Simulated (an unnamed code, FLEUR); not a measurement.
A FLEUR input for a self-consistent single point of Y₂NiRu₃ (R-3m, 6 atoms in the cell) (DFT, PBEsol, all-electron FLAPW (FLEUR), scalar-relativistic valence):

Input of the input generator:

```
Y2NiRu3
&input film=f /
2.5181688123 1.4538652181 4.1858280776
-2.5181688123 1.4538652181 4.1858280776
-0.0000000000 -2.9077311069 4.1858278447
1.8897261246
1.0 1.0 1.0

6
39 0.1230390000 0.1230390000 0.1230390000
39 0.8769610000 0.8769610000 0.8769610000
28 0.5000000000 0.5000000000 0.5000000000
44 0.0000000000 0.5000000000 0.5000000000
44 0.5000000000 0.0000000000 0.5000000000
44 0.5000000000 0.5000000000 0.0000000000

&comp jspins=1 /
&exco xctyp='PBEs' /
&kpt div1=5 div2=5 div3=5 /
&end /
```

```xml
<?xml version="1.0" encoding="UTF-8" standalone="no"?>
<fleurInput fleurInputVersion="0.39">
   <comment>
      Y2NiRu3                                                                                             
   </comment>
   <calculationSetup>
      <cutoffs Kmax="4.3" Gmax="12.9" GmaxXC="12.9" numbands="0"/>
      <scfLoop itmax="100" minDistance="0.00001" maxIterBroyd="25" imix="Anderson" alpha="0.05" precondParam="0.0" spinf="2.0"/>
      <coreElectrons ctail="T" frcor="F" kcrel="0" coretail_lmax="0"/>
      <xcFunctional name="PBEs" relativisticCorrections="F"/>
      <magnetism jspins="1"/>
      <soc l_soc="F" theta="0.0" phi="0.0" spav="F"/>
      <expertModes spex="0" secvar="F"/>
      <geometryOptimization l_f="T" forcealpha="1.0" forcemix="BFGS" epsdisp="0.00001" epsforce="0.00001"/>
      <ldaU l_linMix="F" mixParam="0.05" spinf="1.0"/>
   </calculationSetup>
   <cell>
      <bzIntegration valenceElectrons="80.0" mode="hist" fermiSmearingEnergy="0.00499791">
         <kPointListSelection listName="default-1"/>
         <!-- k-points included here -->
         <xi:include xmlns:xi="http://www.w3.org/2001/XInclude" href="kpts.xml"> </xi:include>
      </bzIntegration>
      <!-- symmetry operations included here -->
      <xi:include xmlns:xi="http://www.w3.org/2001/XInclude" href="sym.xml"> </xi:include>
      <bulkLattice scale="1.0">
         <bravaisMatrix>
            <row-1>    4.7586493907562630     2.7474070842908467     7.9100686713249155</row-1>
            <row-2>   -4.7586493907562630     2.7474070842908467     7.9100686713249155</row-2>
            <row-3>    0.0000000000000000    -5.4948154360210051     7.9100682312077017</row-3>
         </bravaisMatrix>
      </bulkLattice>
   </cell>
   <atomSpecies>
      <species name="Yttrium (Y)" element="Y" atomicNumber="39">
         <mtSphere radius="2.68" gridPoints="925" logIncrement="0.014"/>
         <atomicCutoffs lmax="10" lnonsphr="8"/>
         <electronConfig flipSpins="F">
            <coreConfig>(1s1/2) (2s1/2) (2p1/2) (2p3/2) (3s1/2) (3p1/2) (3p3/2) (3d3/2) (3d5/2)</coreConfig>
            <valenceConfig>(4s1/2) (4p1/2) (4p3/2) (5s1/2) (4d3/2) (4d5/2)</valenceConfig>
            <stateOccupation state="(4d3/2)" spinUp="0.2" spinDown="0.2"/>
            <stateOccupation state="(4d5/2)" spinUp="0.3" spinDown="0.3"/>
         </electronConfig>
         <energyParameters s="5" p="5" d="4" f="4"/>
         <lo type="SCLO" l="0" n="4" eDeriv="0"/>
         <lo type="SCLO" l="1" n="4" eDeriv="0"/>
      </species>
      <species name="Nickel (Ni)" element="Ni" atomicNumber="28">
         <mtSphere radius="2.32" gridPoints="801" logIncrement="0.015"/>
         <atomicCutoffs lmax="10" lnonsphr="8"/>
         <electronConfig flipSpins="F">
            <coreConfig>(1s1/2) (2s1/2) (2p1/2) (2p3/2) (3s1/2)</coreConfig>
            <valenceConfig>(3p1/2) (3p3/2) (4s1/2) (3d3/2) (3d5/2)</valenceConfig>
            <stateOccupation state="(3d3/2)" spinUp="1.6" spinDown="1.6"/>
            <stateOccupation state="(3d5/2)" spinUp="2.4" spinDown="2.4"/>
         </electronConfig>
         <energyParameters s="4" p="4" d="3" f="4"/>
         <lo type="SCLO" l="1" n="3" eDeriv="0"/>
      </species>
      <species name="Ruthenium (Ru)" element="Ru" atomicNumber="44">
         <mtSphere radius="2.27" gridPoints="783" logIncrement="0.016"/>
         <atomicCutoffs lmax="8" lnonsphr="6"/>
         <electronConfig flipSpins="F">
            <coreConfig>(1s1/2) (2s1/2) (2p1/2) (2p3/2) (3s1/2) (3p1/2) (3p3/2) (4s1/2) (3d3/2) (3d5/2)</coreConfig>
            <valenceConfig>(4p1/2) (4p3/2) (5s1/2) (4d3/2) (4d5/2)</valenceConfig>
            <stateOccupation state="(5s1/2)" spinUp="0.5" spinDown="0.5"/>
            <stateOccupation state="(4d3/2)" spinUp="1.4" spinDown="1.4"/>
            <stateOccupation state="(4d5/2)" spinUp="2.1" spinDown="2.1"/>
         </electronConfig>
         <energyParameters s="5" p="5" d="4" f="4"/>
         <lo type="SCLO" l="1" n="4" eDeriv="0"/>
      </species>
   </atomSpecies>
   <atomGroups>
      <atomGroup species="Yttrium (Y)">
         <relPos label="                   1">.1230390000 .1230390000 .1230390000</relPos>
         <relPos label="                   2">-.1230390000 -.1230390000 -.1230390000</relPos>
         <force calculate="T" relaxXYZ="TTT"/>
      </atomGroup>
      <atomGroup species="Nickel (Ni)">
         <relPos label="                   3">1.000/2.000 1.000/2.000 1.000/2.000</relPos>
         <force calculate="T" relaxXYZ="TTT"/>
      </atomGroup>
      <atomGroup species="Ruthenium (Ru)">
         <relPos label="                   4">.0000000000 1.000/2.000 1.000/2.000</relPos>
         <relPos label="                   5">1.000/2.000 .0000000000 1.000/2.000</relPos>
         <relPos label="                   6">1.000/2.000 1.000/2.000 .0000000000</relPos>
         <force calculate="T" relaxXYZ="TTT"/>
      </atomGroup>
   </atomGroups>
   <output dos="F" band="F" slice="F">
      <checks vchk="F" cdinf="F"/>
      <bandDOS minEnergy="-.5*Htr" maxEnergy="0.5*Htr" sigma="0.015" storeEVData="T"/>
      <vacuumDOS vacdos="F" integ="F" star="F" nstars="0" locx1="0.0" locy1="0.0" locx2="0.0" locy2="0.0" nstm="0" tworkf="0.0"/>
      <unfoldingBand unfoldBand="F" supercellX="1" supercellY="1" supercellZ="1"/>
      <plotting iplot="0" polar="F">
         <plot TwoD="T" vec1="  1.0  0.0  0.0" vec2="  0.0  1.0  0.0" vec3="  0.0  0.0  1.0" zero="  0.0  0.0  0.0" file="plot"/>
      </plotting>
      <chargeDensitySlicing numkpt="0" minEigenval="0.0" maxEigenval="0.0" nnne="0" pallst="F"/>
      <specialOutput eonly="F"/>
      <magneticCircularDichroism mcd="F" energyLo="-10.0" energyUp="0.0"/>
   </output>
  <!-- We include the file relax.xml here to enable relaxations (see documentation) -->
  <xi:include xmlns:xi="http://www.w3.org/2001/XInclude" href="relax.xml"> <xi:fallback/> </xi:include>
</fleurInput>
```

Question: Give the unnamed-code input for the same structure, mesh, smearing and functional.

Answer: One input that does it (others would too):

Unnamed-code input:
```yaml
# Y2NiRu3
crystal:
  lattice:
    - [2.518169, 1.453865, 4.185828]
    - [-2.518169, 1.453865, 4.185828]
    - [0.000000, -2.907731, 4.185828]
  atoms:
    - { symbol: Y, position: [0.123039, 0.123039, 0.123039] }
    - { symbol: Y, position: [0.876961, 0.876961, 0.876961] }
    - { symbol: Ni, position: [0.500000, 0.500000, 0.500000] }
    - { symbol: Ru, position: [0.000000, 0.500000, 0.500000] }
    - { symbol: Ru, position: [0.500000, 0.000000, 0.500000] }
    - { symbol: Ru, position: [0.500000, 0.500000, 0.000000] }
kpoints:
  mp_grid:
    grid: [5, 5, 5]
hamiltonian:
  xc: pbesol
  pseudopotentials:
    paw: { folder: ./paw }
    kind: paw
scf:
  occupations:
    method: fermi_dirac
    width: 0.136
output:
  forces: true
  eigenvalues: true
  stress: true
```

Basis settings and potentials, where a program has them, do not carry over. This input uses DFT, PBEsol, plane waves, PAW files made with PBE.

The starting cell comes from a database of computed structures (which also holds hypothetical and non-ambient phases and stackings), without a prior relaxation at this level. Its lattice was rescaled by a random factor within 2.5 % of one. For this run, on top of that: lattice scaled by 0.98.
